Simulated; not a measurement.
Pressure series in MoSe2

Start from MoSe₂ in the 2H-MoS2 type structure (space group P6_3/mmc, No. 194; a = 3.305 Å, c = 13.096 Å; layered, stacked along the Cartesian z axis).

Cell and atoms are relaxed at each pressure.

Calculations: r2SCAN+rVV10/PAW, no SOC.

Base values:

```
Quantity   Result
--------  -------
Band gap  0.98 eV
```

Question: The aim is a band gap between 0.81 eV and 0.87 eV. Which of these changes reaches it?
A) pressure 4.5 GPa
B) pressure 22.5 GPa
C) pressure 2.1 GPa
D) pressure 15 GPa
E) pressure 30 GPa

Answer: C, pressure 2.1 GPa. It gives 0.84 eV; pressure 4.5 GPa gives 0.72 eV; pressure 15 GPa gives 0.39 eV; pressure 22.5 GPa gives 0.20 eV; pressure 30 GPa gives zero. Changes not listed may reach it too

Load acts through the strain it causes; cell and atoms are relaxed under it. No phonon test of stability was made. Competing high-pressure phases were not computed. All final runs are without spin polarisation. Gaps under 0.05 eV, about the width of the smearing, are given as zero. A zero or small gap of MoSe2 under pressure 22.5 GPa and MoSe2 under pressure 30 GPa can be the functional's error rather than a property of the material.
